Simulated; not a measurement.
Worked example: self-consistent single point of the (001) slab of Mg (cut from a parent of space group no. 194 that isn't ordinary hcp Mg: the four layers are stacked C-A-B-A, not A-B-A-B; 4 atoms in the cell).

Method: PBE, harder PAW files (source: dft) (plane waves).

```xyz
4
Lattice="3.0984 0.0000 0.0000 -1.5492 2.6833 0.0000 0.0000 0.0000 19.7392" Properties=species:S:1:pos:R:3 pbc="T T T"
Mg     0.0000     0.0000    13.7392
Mg     0.0000     0.0000     8.5797
Mg     0.0000     1.7888     6.0000
Mg     1.5492     0.8944    11.1594
```

Reference input (self-consistent single point, DFT, PBE, plane waves, default PAW files): basis.ecutwfc = 420 eV; kpoints.mp_grid.grid = 16 16 1; hamiltonian.xc = pbe; hamiltonian.pseudopotentials = {kind: paw} (the program's default PAW files); scf.occupations.method = methfessel_paxton; scf.occupations.width = 0.272 eV; efield.axis = 3; efield.dipole_correction = true. This run's input differs from it in these lines:

Input:
```diff
@@ -10,4 +10,2 @@
     - { symbol: Mg, position: [0.666667, 0.333333, 0.565342] }
-basis:
-  ecutwfc: 420.0 eV
 kpoints:
@@ -16,3 +14,3 @@
   xc: pbe
-  pseudopotentials: { kind: paw }
+  pseudopotentials: { kind: paw, source: dft }
 efield:
```

Output (repeated stretches shortened):

```
SCF iter   1: F=—  HF=-7694.878431 eV  |F-HF|=—  |Δ(HF+E_count)|=         —  Δρ=1.18e-2  dr2=1.62e0  ethr=3.10e-3  p=-0.000 e·Å  D=-6.29e-12 V/Å  ΔV_dip=0.00 eV  dr2_dipole=1.96e-4  V_vac-E_F(+/−)=4.87/4.87 eV  ⟨swp⟩=6.4  Hψ=3243  notcnv=0
all-band conjugate gradients solve this SCF's bands
efield: sawtooth ramp at fractional position 0.9500 (placed from the atoms, in the widest stretch of the axis that holds none …
   [... lines left out ...]
WARN: efield: at this solve's end the planar-averaged density reaches 1.22e-4 e/Å³ inside the ramp window [0.8993, 0.1007] (bound 1e-5 e/Å³) …
SCF 1 converged in 7 iterations: F = -7694.706303 eV  dr2 = 1.08e-8
Stability not checked (fill_not_monotonic)
Free energy (F): -7694.706303 eV
Internal energy: -7694.700723 eV  (E = F + TS)
E sigma→0 (E₀):  -7694.704908 eV
Entropy (-TS):   -0.005579 eV (-1.395 meV/atom)
Fermi energy:    1.464510 eV
Dipole field:    D = 0.000110 V/Å  (p = 0.000100 e·Å, saw-weighted, corrected)
Work function:   Φ+ = withheld (plateau slope 1.5e-2 eV/Å)   Φ− = withheld (plateau slope 1.2e-2 eV/Å)
Levels:          The Fermi level and band energies are counted from a zero that moves with the ramp; work functions are not
Vacuum region:   at the solve's end the planar-averaged density reaches 1.22e-4 e/Å³ inside the ramp window [0.8993, 0.1007] (bound 1e-5 e/Å³)
--- Forces (eV/Å), atoms counted from 1 ---
  atom   1  Mg     0.00000000    -0.00000000     0.15245447
  atom   2  Mg     0.00000000     0.00000000     0.00144766
  atom   3  Mg    -0.00000000    -0.00000000    -0.17370332
  atom   4  Mg     0.00000000     0.00000000     0.01980335
```

The run converged in 7 iterations. Against the reference run the largest force hardly changes (0.175 to 0.174 eV/Å). The full log also holds: “WARN basis.ecutwfc = 620 eV, the default”.

The starting cell comes from a database of computed structures (which also holds hypothetical and non-ambient phases and stackings), without a prior relaxation at this level. The slab is cut from that crystal, and its faces are unrelaxed. Its lattice was rescaled in the plane by a random factor within 2.5 % of one.
